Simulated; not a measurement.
```yaml
crystal:
  lattice:
    - [-4.53387, 4.51919, 4.56086]
    - [4.46973, -4.51718, 4.49463]
    - [4.53268, 4.51599, -4.55886]
  atoms:
    - { symbol: Zn, position: [0.00240, 0.24870, 0.74856] }
    - { symbol: Zn, position: [0.97592, 0.48238, 0.50288] }
    - { symbol: Cd, position: [0.00622, 0.75295, 0.25501] }
    - { symbol: Mg, position: [0.25572, 0.00940, 0.75194] }
    - { symbol: Cd, position: [0.00755, 0.00325, 0.00419] }
    - { symbol: Zn, position: [0.24456, 0.26223, 0.52365] }
    - { symbol: Cd, position: [0.25577, 0.50350, 0.25354] }
    - { symbol: Cd, position: [0.49510, 0.74610, 0.74576] }
    - { symbol: Zn, position: [0.25381, 0.74981, 0.98925] }
    - { symbol: Zn, position: [0.50488, 0.98829, 0.47773] }
    - { symbol: Zn, position: [0.49414, 0.24113, 0.24846] }
    - { symbol: Cd, position: [0.74347, 0.49534, 0.74361] }
    - { symbol: Zn, position: [0.49853, 0.49998, 0.01256] }
    - { symbol: Zn, position: [0.77332, 0.76723, 0.49769] }
    - { symbol: Mg, position: [0.74868, 0.00213, 0.25379] }
    - { symbol: Cd, position: [0.74373, 0.24736, 0.99646] }
    - { symbol: O, position: [0.52529, 0.75136, 0.24724] }
    - { symbol: O, position: [0.49342, 0.00287, 0.00772] }
    - { symbol: O, position: [0.48040, 0.26889, 0.76964] }
    - { symbol: O, position: [0.74093, 0.50144, 0.27425] }
    - { symbol: O, position: [0.46386, 0.45080, 0.48415] }
    - { symbol: O, position: [0.74784, 0.76384, 0.01739] }
    - { symbol: O, position: [0.75600, 0.99172, 0.72039] }
    - { symbol: O, position: [0.99128, 0.25691, 0.27882] }
    - { symbol: O, position: [0.73658, 0.22549, 0.48632] }
    - { symbol: O, position: [0.00410, 0.48950, 0.98442] }
    - { symbol: O, position: [0.00883, 0.75004, 0.72376] }
    - { symbol: O, position: [0.26919, 0.97960, 0.23054] }
    - { symbol: O, position: [0.01191, 0.02203, 0.51108] }
    - { symbol: O, position: [0.25582, 0.24499, 0.98959] }
    - { symbol: O, position: [0.22558, 0.50015, 0.75200] }
    - { symbol: O, position: [0.28517, 0.80061, 0.51761] }
```

Computed with PBE (plane waves to 420 eV, PAW). Scalar-relativistic, without spin–orbit coupling; PBE gaps are too small against experiment. Its k-point mesh 3×3×3, Fermi–Dirac width 0.01 eV.

### Question
Give the composition and order of this alloy cell, and its volume, bond lengths and gap.

### Answer
A 32-atom cell of (Mg,Zn,Cd)O started in the rock salt structure, site fractions Mg 0.125, Zn 0.500, Cd 0.375, short-range order -0.09 in the first shell of the mixed sites (0 is random, a negative value favours unlike neighbours), space group P1 at the end.
| Quantity | Result |
|---|---|
| volume per atom | 11.51 Å³ |
| O–Zn bonds | 2.155 Å on average, from 2.055 to 2.288 (40) |
| Cd–O bonds | 2.354 Å on average, from 2.250 to 2.460 (36) |
| Mg–O bonds | 2.177 Å on average, from 2.110 to 2.269 (12) |
| check of the structure type | not passed: over a tenth of the atoms count other neighbours than the ideal type within 1.2 times their shortest bond (scaled by covalent radii), so no mixing enthalpy is given |
| PBE gap over the mesh and listed points off it | 0.30 eV |
